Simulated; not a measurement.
```xyz
2
Lattice="0.0000 3.2770 3.2770 3.2770 0.0000 3.2770 3.2770 3.2770 0.0000" Properties=species:S:1:pos:R:3 pbc="T T T"
In     0.0000     0.0000     0.0000
Sb     1.6385     1.6385     1.6385
```

The numbers are results of PBE with spin-orbit coupling, rigid bands (plane waves, PAW), not measurements. Condition of this run: hydrostatic pressure of -0.65 GPa (compression positive) (the target of the relaxation). Cell: cell and atoms relaxed with PBEsol, then loaded as said.

Q: Is this a good metal at this level?

A: No. No gap is resolved, and few carriers conduct, as in a semimetal or a zero-gap semiconductor. N(E_F) = 0.0059 states/eV a cell at 300 K and the Drude plasma energy along the best axis is 0.164 eV, tens of times under that of a typical simple or noble metal.
